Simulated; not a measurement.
## A computed series for PbO2: element substitutions

Take PbO2 in the rutile structure (space group P4_2/mnm, No. 136) as the base.

```
CELL_PARAMETERS angstrom
      4.99825     0.00000     0.00000
      0.00000     4.99825     0.00000
      0.00000     0.00000     3.41151
ATOMIC_POSITIONS crystal
  Pb 0.00000 0.00000 0.00000
  Pb 0.50000 0.50000 0.50000
  O  0.30761 0.30761 0.00000
  O  0.69239 0.69239 0.00000
  O  0.19239 0.80761 0.50000
  O  0.80761 0.19239 0.50000
```

Each row replaces one element on all its sites; cell and atoms are relaxed.

The values are results of PBEsol, PAW, 420 eV (without spin-orbit coupling), not measurements.

| change | band gap | lattice parameter a |
|---|---|---|
| base | zero | 4.998 Å |
| Pb → Sn | … | … |
| Pb → Bi | zero | 5.107 Å |
| O → S | zero | 6.282 Å |

Question: Some entries are withheld; estimate them.

Answer: 
- Pb → Sn, band gap: 0.92 eV
- Pb → Sn, lattice parameter a: 4.769 Å

Spin-orbit coupling, missing from the scalar runs, can matter with Pb. Stability against distortions was not tested. As relaxed here, PbS2 is a hypothetical phase, not in the database extracts checked. For BiO2 in this form, whether it has been made was not checked. All final runs are without spin polarisation. Gaps under 0.05 eV, about the width of the smearing, are given as zero. The zero or small gap of PbO2 and PbS2 can change with the level of theory.
